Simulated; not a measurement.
The starting structures come from a database of crystals and need not be the phases stable at ambient conditions.

 Where the default PAW files enter, the runs use the earlier of the program's two default sets.

Evanescent states of Rb$_{2}$PtCl$_{6}$ (Fm-3m, not sure to be the ambient phase, 9 atoms a cell, 27.6 Å³ an atom) along the normal of (001)

Computed with r2SCAN (plane waves, PAW).

No gap correction and no spin-orbit coupling.

Energies count from the valence-band top; κ is the least over a 4×4 mesh across the current.

| E (eV) | κ (1/Å) | where |
|---|---|---|
| 0.06 | 0.151 | off Γ |
| 0.17 | 0.257 | off Γ |
| 0.28 | 0.325 | off Γ |
| 0.39 | 0.343 | Γ |
| 0.49 | ___ | Γ |
| 0.60 | ___ | off Γ |
| 0.71 | ___ | off Γ |
| 0.82 | ___ | off Γ |
| 0.94 | ___ | off Γ |
| 1.04 | ___ | off Γ |
| 1.16 | ___ | off Γ |
| 1.26 | ___ | off Γ |
| 1.38 | ___ | off Γ |
| 1.49 | ___ | off Γ |
| 1.59 | ___ | off Γ |
| 1.71 | 0.251 | Γ |
| 1.81 | 0.221 | Γ |
| 1.93 | 0.181 | Γ |
| 2.04 | 0.126 | Γ |

Problem. Some entries are withheld; supply them.

Solution. 
- 0.49, κ (1/Å): 0.354
- 0.60, κ (1/Å): 0.361
- 0.71, κ (1/Å): 0.359
- 0.82, κ (1/Å): 0.355
- 0.94, κ (1/Å): 0.349
- 1.04, κ (1/Å): 0.342
- 1.16, κ (1/Å): 0.334
- 1.26, κ (1/Å): 0.323
- 1.38, κ (1/Å): 0.311
- 1.49, κ (1/Å): 0.296
- 1.59, κ (1/Å): 0.277
